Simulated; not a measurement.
PbI2 (R-3m, No. 166, 6 atoms in the cell; start COD 9009143) was calculated with PBEsol (PAW).

Run with plane-wave cutoff 520 eV, 8×8×8 k mesh, Fermi–Dirac smearing 0.01 eV, scalar-relativistic PAW data made under PBE.

Cell (relaxed at this level):

```
CELL_PARAMETERS angstrom
      2.27023     1.31072    14.20032
     -2.27023     1.31072    14.20032
      0.00000    -2.62143    14.20032
ATOMIC_POSITIONS crystal
  Pb 0.00000 0.00000 0.00000
  Pb 0.50000 0.50000 0.50000
  I  0.12295 0.12295 0.12295
  I  0.87705 0.87705 0.87705
  I  0.28962 0.28962 0.28962
  I  0.71038 0.71038 0.71038
```

Problem. Predict the band gap.

Solution. 
- band gap: 2.17 eV

Note: the relaxation could not lower the start's symmetry, so a distorted cell can lie lower.

Spin–orbit coupling is not included; with these elements it can move the gap by several tenths of an eV or more.

Computed values are for the static lattice.

Cost on a shared machine: around 3 core-minutes (rough).
